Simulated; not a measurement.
Consider the following.

```
Mg2Si
1.0
    0.00000     3.13371     3.13371
    3.13371     0.00000     3.13371
    3.13371     3.13371     0.00000
Si Mg
1 2
Direct
  0.00000   0.00000   0.00000
  0.25000   0.25000   0.25000
  0.75000   0.75000   0.75000
```

No spin polarisation.

All numbers come from r2SCAN, spin-orbit coupling left out. k-mesh 9×9×9 (Γ-centred); smearing 0.05 eV (Fermi–Dirac).

Question: Predict the electron mass and smallest direct gap.

Answer: 
- Electron mass = 0.56 mₑ along k, 0.19 mₑ across (at X)
- Smallest direct gap = 2.49 eV

Load acts through the strain it causes; cell and atoms are relaxed under it. Masses are band curvatures over ±0.01 Å⁻¹ around the edge. Along k means along the line from Γ to the band edge. Stability against distortions was not tested. The cell was made from Mg2Si (space group Fm-3m, No. 225) by this change: pressure 2.1 GPa.
